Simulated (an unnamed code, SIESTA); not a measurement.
# One structure in several programs: MoIr3 (P6_3/mmc, 8 atoms in the cell)

Self-consistent single point.

```xyz
8
Lattice="5.5090 0.0000 0.0000 -2.7545 4.7710 0.0000 0.0000 0.0000 4.3979" Properties=species:S:1:pos:R:3 pbc="T T T"
Mo     0.0000     3.1806     1.0995
Mo     2.7545     1.5903     3.2985
Ir     2.7545     3.1839     1.0995
Ir     0.0000     1.5871     3.2985
Ir    -1.3801     3.9774     3.2985
Ir     4.1346     0.7935     1.0995
Ir     1.3744     0.7935     1.0995
Ir     1.3801     3.9774     3.2985
```

Shared settings, as the unnamed code writes them: kpoints.mp_grid.grid = 5 5 6; magnetization.spin_orbit = true; scf.occupations.method = fermi_dirac; scf.occupations.width = 0.136 eV. Potentials and cutoffs stand in the table.

```
code                                                                                                                                                               model  pressure (GPa)  largest force (eV/Å)       cutoff
------  ----------------------------------------------------------------------------------------------------------------------------------------------------------------  --------------  --------------------  -----------
unnamed                                                                                                         PBEsol with spin-orbit coupling, PAW files made with PBE           -5.65                 0.022      default
SIESTA  GGA PBEsol with spin-orbit coupling, numerical atomic orbitals DZP, PseudoDojo PBEsol fully relativistic norm-conserving potentials (rewritten from UPF to PSML)               –                 0.101  grid 350 Ry
```

A dash marks a value that a program does not give, or that is left out as unsure.

The spread over the programs that give each value: largest force within 0.079 eV/Å. This compares sizes only: the forces on the Ir atoms point in opposite directions in the two programs, so the forces themselves differ by more.

SIESTA uses small atom-centred bases, whose incompleteness enters pressures, forces and empty levels differently from a plane-wave cutoff.

The starting cell comes from a database of computed structures (which also holds hypothetical and non-ambient phases and stackings), without a prior relaxation at this level.

Keys are those of the unnamed code.
